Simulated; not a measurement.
Element substitutions in CaO

Take CaO in the rock salt structure (space group Fm-3m, No. 225; a = 4.767 Å) as the base.

Each row replaces one element on all its sites; cell and atoms are relaxed.

Levels (PAW): PBEsol (420 eV, no spin-orbit coupling); HSE06 (420 eV, no spin-orbit coupling).

Band gaps by level, all at the geometries relaxed with PBEsol:

```csv
case,PBEsol,HSE06
base,3.54 eV,5.31 eV
O → S,2.16 eV,3.33 eV
Ca → Sr,3.20 eV,4.79 eV
```

Single points use the geometry relaxed with PBEsol. HSE06 gaps are upper bounds (no full band path). No phonon test of stability was made.
